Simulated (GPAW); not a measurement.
# A self-consistent single point of CdSe (R3m, 2 atoms in the cell) with GPAW

Method of the run: LDA (Perdew-Wang 92), GPAW PAW datasets LDA (gpaw-data 1.0.1) (plane waves; GPAW 25.7.0).

Input as run:

```python
from ase import Atoms
from ase.units import GPa
from gpaw import GPAW

atoms = Atoms(['Cd', 'Se'],
              cell=[[0.000000, 3.040125, 3.040125],
                    [3.040125, 0.000000, 3.040125],
                    [3.040125, 3.040125, 0.000000]],
              scaled_positions=[[0.004748, 0.004748, 0.004748],
                                [0.250000, 0.250000, 0.250000]],
              pbc=True)

calc = GPAW(mode={'name': 'pw', 'ecut': 600},
            xc='LDA',
            kpts={'size': (4, 4, 4), 'gamma': True},
            occupations={'name': 'fermi-dirac', 'width': 0.01},
            nbands=-6,
            convergence={'forces': 0.001, 'bands': -4},
            symmetry={'symmorphic': False, 'tolerance': 0.0005},
            maxiter=120,
            txt='-')

atoms.calc = calc

energy = atoms.get_potential_energy()
print('Energy (eV):', round(energy, 6))
forces = atoms.get_forces()
print('Forces (eV/Ang):')
print(forces.round(5))
stress = atoms.get_stress()
print('Stress (GPa, Voigt):', (stress / GPa).round(4))
```

The program printed (abridged):

```
Input parameters:
  convergence: {bands: -4,
                forces: 0.001}
  kpts: {gamma: True,
         size: (4, 4, 4)}
  maxiter: 120
  mode: {ecut: 600,
         name: pw}
  nbands: -6
  occupations: {name: fermi-dirac,
                width: 0.01}
  symmetry: {symmorphic: False,
             tolerance: 0.0005}

species:
  Cd:
    name: Cadmium
    Z: 48.0
    valence: 12
    core: 36
    charge: 0.0
    file: Cd.LDA.gz

    # Using partial waves for Cd as LCAO basis

  Se:
    name: Selenium
    Z: 34.0
    valence: 6
    core: 28
    charge: 0.0
    file: Se.LDA.gz

    # Using partial waves for Se as LCAO basis

Reference energy: -218053.140292  # eV

Spin-paired calculation

Convergence criteria:
 Maximum [total energy] change in last 3 cyles: 0.0005 eV / valence electron
 Maximum integral of absolute [dens]ity change: 0.0001 electrons / valence electron
 Maximum integral of absolute [eigenst]ate change: 4e-08 eV^2 / valence electron
 Maximum change in the atomic [forces] across last 2 cycles: 0.001 eV/Ang OR
Maximum error relative to the maximum force is below inf
 Maximum number of scf [iter]ations: 120

Symmetries present (total): 6
Symmetries with fractional translations: 0
64 k-points: 4 x 4 x 4 Monkhorst-Pack grid + [1/8,1/8,1/8]
13 k-points in the irreducible part of the Brillouin zone
       k-points in crystal coordinates                weights
   0:     0.00000000    0.00000000    0.00000000          1/64
   1:     0.25000000    0.00000000   -0.25000000          6/64
   2:     0.25000000    0.00000000    0.00000000          6/64
   [... 7 lines left out ...]
          ...
  12:     0.50000000    0.50000000    0.50000000          1/64

Wave functions: Plane wave expansion
  Cutoff energy: 600.000 eV
  Number of coefficients (min, max): 1863, 1893
  Pulay-stress correction: 0.000000 eV/Ang^3 (de/decut=0.000000)

Occupation numbers: Fermi-Dirac:
  width: 0.0100  # eV

Eigensolver

Densities:
  Coarse grid: 25*25*25 grid
  Fine grid: 50*50*50 grid
  Total Charge: 0.000000

Density mixing:
  Method: separate
  Backend: pulay
  Linear mixing parameter: 0.05
  old densities: 5
  Damping of long wavelength oscillations: 50

Hamiltonian:
  XC and Coulomb potentials evaluated on a 50*50*50 grid
  External potential:
    NoExternalPotential

Number of atoms: 2
Number of atomic orbitals: 13
Number of bands in calculation: 15
Number of valence electrons: 18
Bands to converge: 11

Density initialized from atomic densities
  13 bands from LCAO basis set
  2 bands from random numbers

Atomic positions and initial magnetic moments

Positions:
   0 Cd     0.028869    0.028869    0.028869    ( 0.0000,  0.0000,  0.0000)
   1 Se     1.520063    1.520063    1.520063    ( 0.0000,  0.0000,  0.0000)

Unit cell:
           periodic     x           y           z      points  spacing
  1. axis:    yes    0.000000    3.040125    3.040125    25     0.1404
  2. axis:    yes    3.040125    0.000000    3.040125    25     0.1404
  3. axis:    yes    3.040125    3.040125    0.000000    25     0.1404

  Lengths:   4.299386   4.299386   4.299386
  Angles:   60.000000  60.000000  60.000000

Effective grid spacing dv^(1/3) = 0.1532

     iter     time        total  log10-change:
                         energy   eigst   dens  force
iter:   1 --:--:--    -7.263215   +0.38
iter:   2 --:--:--    -7.188625   -1.17  -1.19
iter:   3 --:--:--    -6.920033   -1.31  -1.23
iter:   4 --:--:--    -6.914130   -3.15  -1.63
iter:   5 --:--:--    -6.912380c  -2.57  -1.66
iter:   6 --:--:--    -6.901592   -3.42  -2.29
iter:   7 --:--:--    -6.900540   -4.21  -2.76
iter:   8 --:--:--    -6.899922c  -3.74  -2.91
iter:   9 --:--:--    -6.899902c  -5.69  -3.32
iter:  10 --:--:--    -6.899824c  -4.64  -3.38
iter:  11 --:--:--    -6.899807c  -5.92  -3.80
iter:  12 --:--:--    -6.899808c  -6.78  -4.26c
iter:  13 --:--:--    -6.899807c  -6.82  -4.18c
iter:  14 --:--:--    -6.899807c  -7.98c -4.30c
iter:  15 --:--:--    -6.899807c  -7.95c -4.20c -2.43
iter:  16 --:--:--    -6.899807c  -9.08c -4.46c -3.27c

Converged after 16 iterations.

Dipole moment: (-3.877642, -3.877642, -3.877642) |e|*Ang

Energy contributions relative to reference atoms: (reference = -218053.140292)

Kinetic:        +16.044341
Potential:      -14.502067
External:        +0.000000
XC:              -8.492550
Entropy (-ST):   -0.000000
Local:           +0.050469
SIC:             +0.000000
--------------------------
Free energy:     -6.899807
Extrapolated:    -6.899807

Showing only first 2 kpts
 Kpt  Band  Eigenvalues  Occupancy
  0     7      3.37979    2.00000
  0     8      3.37979    2.00000
  0     9      3.67236    0.00000
  0    10      9.09923    0.00000

  1     7      1.24292    2.00000
  1     8      2.54330    2.00000
  1     9      6.90193    0.00000
  1    10      8.99186    0.00000

Fermi level: 3.52954

Gap: 0.293 eV
Transition (v -> c):
  (s=0, k=0, n=8, [0.00, 0.00, 0.00]) -> (s=0, k=0, n=9, [0.00, 0.00, 0.00])
No difference between direct/indirect transitions
Energy (eV): -6.899807

Forces in eV/Ang:
  0 Cd   -0.14503   -0.14503   -0.14503
  1 Se    0.14412    0.14412    0.14412

Stress tensor:
     0.011487    -0.002947    -0.002947
    -0.002947     0.011487    -0.002947
    -0.002947    -0.002947     0.011487
Stress (GPa, Voigt): [ 1.8404  1.8404  1.8404 -0.4722 -0.4722 -0.4722]
```

The run converged in 16 iterations. GPAW prints stress with tension positive.

The starting cell has typed, rounded lattice constants, without a prior relaxation at this level. Its lattice was rescaled by up to half a per cent. One atom was moved a little off its site on purpose.
